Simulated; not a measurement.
Cl on the 1x1 (0001) surface of Ti2AlC (cut with top plane Al), one in a 1x1 cell, energies for each (8.1 Å²). Energies are against ½ Cl2(g), without zero-point or thermal terms; each row is named by its start.

These are PBE (plane waves to 420 eV, PAW) values and carry that method's errors.

Problem. Which site binds most strongly?
A) top Al
B) hollow Al-Al-Al over Ti at depth 2.2 Å
C) hollow Al-Al-Al over C at depth 3.4 Å

Solution. C, hollow Al-Al-Al over C at depth 3.4 Å. Adsorption energies: hollow Al-Al-Al over C at depth 3.4 Å -1.87 eV; hollow Al-Al-Al over Ti at depth 2.2 Å -1.62 eV; top Al -1.53 eV.
